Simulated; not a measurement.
Base system: InSb in the zinc blende structure (space group F-43m, No. 216; a = 6.519 Å).

The values are results of plane-wave PAW DFT at the PBEsol level (unnamed code 420 eV), no spin-orbit coupling, not measurements.

Before the change:

* **Pressure**: 0.0 GPa
* **Band gap**: 0.0 eV (PBEsol closes the gap; real InSb is a narrow-gap semiconductor, so conduction levels at Γ come out too low here)

The change: an isotropic linear strain of −3.00 %, atoms relaxed at fixed cell.

**Question.** Predict the new valley order, pressure and energy relative to the base.

**Answer.** The valley order (the lowest conduction-band minima on the path, energy above the VBM, named in the base's zone) amounts to Γ 0.15 eV; L along ⟨111⟩ 0.61 eV; a point along ⟨100⟩, about 0.8 Å⁻¹ from Γ 1.04 eV; the pressure goes from zero to 4.9 GPa; the energy rises by 42 meV/atom.

With Sb present, leaving out spin-orbit coupling can change the band edges. The levels and masses belong to the bands next to the band gap. Whether these cells are dynamically stable was not tested. All final runs are without spin polarisation.
